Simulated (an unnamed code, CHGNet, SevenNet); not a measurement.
How the c axis length of Ti₂N (P4₂/mnm, No. 136, 6 atoms in the cell; start mp-8282) moves with the method

No measured value is used here.

```csv
level (code),value (Å)
CHGNet 0.3.0,3.050
SevenNet-0,3.033
SevenNet-l3i5,3.036
LDA (unnamed code),2.979
PBE (unnamed code),3.034
PBEsol (unnamed code),3.003
r²SCAN (unnamed code),3.023
```

The crystal itself was run without spin with LDA, PBE, PBEsol, r²SCAN; a magnetic state was not tried in these runs. CHGNet 0.3.0, SevenNet-0, SevenNet-l3i5, LDA, PBE, PBEsol, r²SCAN: the relaxation could not lower the start's symmetry, so the cell can be a saddle point above a distorted one. LDA, PBE, PBEsol, r²SCAN: the run has no spin polarisation, so it can have missed a magnetic state. Cutoffs differ between the levels. The unnamed code's density-functional and Hartree–Fock values are scalar-relativistic unless marked +SOC, with PAW data made under PBE.

Machine-learned potentials (CHGNet 0.3.0, SevenNet-0, SevenNet-l3i5) are trained on DFT data: a solid inside that data is no test of them.

A start named mp-… is a Materials Project structure, which need not be a measured phase.

The unnamed code is a program for electronic structure.
